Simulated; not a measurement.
A periodic model of alpha quartz, O vacancy: The frame is taken from a snapshot of dynamics held at 1200 K (mean kinetic temperature of the stretch 1237 K), run with the CHGNet potential and a short-range wall. The name is that of the starting crystal, which the dynamics can distort; the cell is held at a set size, which can lie a per cent or two off the relaxed lattice, and any defect was built in by hand and is neutral. The stretch lasted under a few ps.

```xyz
71
Lattice="9.9657 0.0000 0.0000 0.0000 8.6305 0.0000 0.0000 0.0000 10.9350" Properties=species:S:1:pos:R:3 pbc="T T T"
Si     3.6088     2.0977     1.8367
Si     1.0678     2.2323     0.0223
Si     2.6036     0.0599     3.4632
O      9.7024     1.7167     0.8352
O      0.8676     3.8644     4.9670
O      3.4435     0.4437     2.0867
O      2.2363     2.5255     1.1002
O      1.9156     1.4026     4.2898
O      4.0345     2.9500     3.0866
Si     1.2882     6.4328     1.7851
Si     3.6748     6.4751    10.9338
Si     4.9910     4.1058     3.6659
O      2.5651     6.0112     0.9901
O      3.5076     8.0040     4.5538
O      0.5773     5.3372     2.7889
O      0.1366     6.4254     0.6061
O      4.2450     5.3438     4.4120
O      1.5411     7.5531     2.9635
Si     3.9026     2.1354     7.1972
Si     1.3769     2.3938     5.5073
Si     2.5002     0.0952     9.1079
O      0.5005     1.2833     6.4153
O      0.5932     3.6275    10.1446
O      3.3838     1.0104     8.1874
O      2.8185     2.8107     6.2104
O      1.6397     1.0077    10.0366
O      4.3521     3.2429     8.3132
Si     1.4750     6.5106     7.1748
Si     3.7465     6.6148     5.3261
Si     5.0318     4.3957     9.1760
O      2.3733     6.1204     5.9495
O      3.3221     7.8118    10.0855
O      1.2570     5.0883     8.0778
O      0.0174     6.4955     6.6178
O      3.7292     4.9815     9.9562
O      1.6186     7.8159     7.9584
Si     8.6220     2.1657     1.8539
Si     6.1115     2.4006     0.0999
Si     7.2715     8.6252     3.8052
O      4.5992     2.4253     0.6277
O      6.1181     3.0333     4.5320
O      8.2625     0.7604     2.7166
O      7.2352     2.7423     1.2627
O      9.3589     3.3037     2.7993
Si     6.2033     6.2435     1.8392
Si     8.6750     6.3127    10.9031
Si     9.7529     4.4007     3.8681
O      7.6530     5.8517     1.0921
O      8.3293     8.0963     4.9002
O      5.6654     4.8772     2.4316
O      5.0934     6.9141     0.8795
O      8.7075     5.4629     4.4217
O      6.3638     7.5336     3.0477
Si     9.1294     1.7691     7.3231
Si     6.4684     1.7499     5.4156
Si     7.3428     0.1194     9.2722
O      5.2641     1.6745     6.4688
O      6.2713     3.6921    10.0172
O      8.7244     0.6063     8.4324
O      7.8413     1.9844     6.3412
O      6.4886     1.0554    10.1864
O      9.2026     3.0994     8.1359
Si     6.1552     6.6343     7.2671
Si     8.6227     6.6495     5.6600
Si     0.0128     4.3044     8.7849
O      7.2967     6.0556     6.3111
O      7.9996     7.7228    10.4715
O      5.7343     5.6833     8.5089
O      4.8951     6.9470     6.3761
O      8.8816     5.5250     9.4597
O      6.4380     8.1439     7.9646
```

Method: PBE, scalar-relativistic without spin-orbit coupling (plane waves to 420 eV, PAW). Sampling: a 2×2×2 Γ-centred mesh; Fermi-Dirac width 0.01 eV; collinear spin, started from moments on atoms next to the defect (it ended at a net 0.0 μB; no other start was tried, so the spin state can be metastable).

Task: What static pressure (without the ions' kinetic part) does the frame have on this sampling and cutoff?

Result: 2.16 GPa

Task: List the forces that the calculation returns.

Result: 
```csv
atom,Fx,Fy,Fz
Si1,-1.48,-1.31,-1.91
Si2,-0.56,1.24,-0.30
Si3,-2.21,1.51,-0.14
O4,1.97,-0.69,-2.41
O5,-0.64,-1.77,0.98
O6,0.16,1.76,1.29
O7,-1.01,0.69,0.44
O8,0.16,-1.40,-1.71
O9,-0.61,0.52,0.99
Si10,-4.40,-1.63,2.70
Si11,3.25,-1.51,-1.62
Si12,1.79,-1.27,1.90
O13,0.54,-0.45,0.91
O14,1.23,-0.47,0.70
O15,2.02,0.44,-0.53
O16,2.33,1.58,0.94
O17,-0.01,-0.51,0.32
O18,0.02,1.15,-0.84
Si19,1.40,1.40,0.86
Si20,2.04,-1.22,-1.22
Si21,-1.25,-1.05,-2.39
O22,-0.78,2.42,0.63
O23,1.43,-2.07,1.40
O24,0.38,-0.62,-0.67
O25,-0.74,-0.33,0.32
O26,-2.07,1.40,0.85
O27,0.04,0.17,-1.20
Si28,-1.89,-4.18,1.19
Si29,1.21,-0.92,-1.13
Si30,0.29,-0.44,0.44
O31,1.01,-0.10,-0.30
O32,1.16,-1.81,0.82
O33,0.31,-0.04,0.00
O34,-5.43,1.36,-3.00
O35,0.51,3.14,2.17
O36,1.91,2.99,3.26
Si37,-1.24,-0.57,3.56
Si38,1.67,1.31,-0.74
Si39,-0.10,2.36,-0.16
O40,1.43,-0.74,-0.45
O41,-1.56,3.92,-2.16
O42,-0.27,1.01,-0.33
O43,-0.71,-0.54,-0.61
O44,-2.06,-2.48,-0.31
Si45,2.26,2.45,0.25
Si46,-0.53,0.63,-2.77
Si47,1.74,2.13,-2.15
O48,-2.50,-0.68,2.04
O49,1.51,-2.37,1.85
O50,0.31,-0.91,0.21
O51,-1.87,-0.85,-1.89
O52,-0.74,0.93,1.84
O53,-0.26,-2.38,-1.44
Si54,-1.92,-3.23,-1.23
Si55,1.36,-1.03,-0.48
Si56,2.85,-3.39,-1.32
O57,-1.13,-0.71,0.36
O58,-0.89,-0.09,0.24
O59,-0.33,0.63,0.19
O60,-0.25,0.11,-0.80
O61,-1.33,1.73,0.85
O62,0.08,1.56,-0.63
Si63,0.01,1.73,2.77
Si64,2.37,-1.22,-2.24
Si65,0.08,3.89,3.56
O66,-0.38,-0.14,1.28
O67,-0.94,1.70,-2.03
O68,0.51,0.02,-0.95
O69,-1.13,0.21,-0.46
O70,0.93,-2.00,-0.82
O71,0.92,-0.94,1.25
```
(forces in eV/Å)
